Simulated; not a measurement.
**Response to strain in Zr2Ni**

Consider Zr$_{2}$Ni (space group I4/mcm, No. 140; non-magnetic).

```
Zr2Ni
1.0
   -3.21130     3.21130     2.57301
    3.21130    -3.21130     2.57301
    3.21130     3.21130    -2.57301
Zr Ni
4 2
Cartesian
  4.25838   1.04707   0.00000
 -1.04707   2.16423   2.57301
  2.16423   1.04707   2.57301
  1.04707   2.16423   0.00000
  0.00000   0.00000   3.85952
  0.00000   0.00000   1.28651
```

Cartesian axes are those of the cell as printed.

Strains are applied to the cell and any free atomic positions relax; under biaxial strain the out-of-plane vector relaxes too.

All numbers come from PBEsol/PAW, spin-orbit coupling left out.

Candidates:
(a) uniaxial strain ε_zz = −4.64 %
(b) biaxial strain +1.19 %, plane normal [001], relaxed out of plane
(c) biaxial strain −3.36 %, plane normal [001], relaxed out of plane
(d) isotropic strain +5.61 %

Notes on the quantities. energy relative to the base: free energy F.

Order them by energy relative to the base, highest first.

(d) isotropic strain +5.61 % (+174 meV/atom), (c) biaxial strain −3.36 %, plane normal [001], relaxed out of plane (+27 meV/atom), (a) uniaxial strain ε_zz = −4.64 % (+23 meV/atom), (b) biaxial strain +1.19 %, plane normal [001], relaxed out of plane (+3.1 meV/atom)

A biaxial case was relaxed in a doubled cell and then solved in the primitive one. Without a gap, meshes like the base's 12×12×12 leave anisotropic stresses uncertain by several tenths of a GPa, and small strain energies with them. Stability against distortions was not tested. Starting moments died away, wholly or in part, for the base; another magnetic solution may exist. All final runs are without spin polarisation.
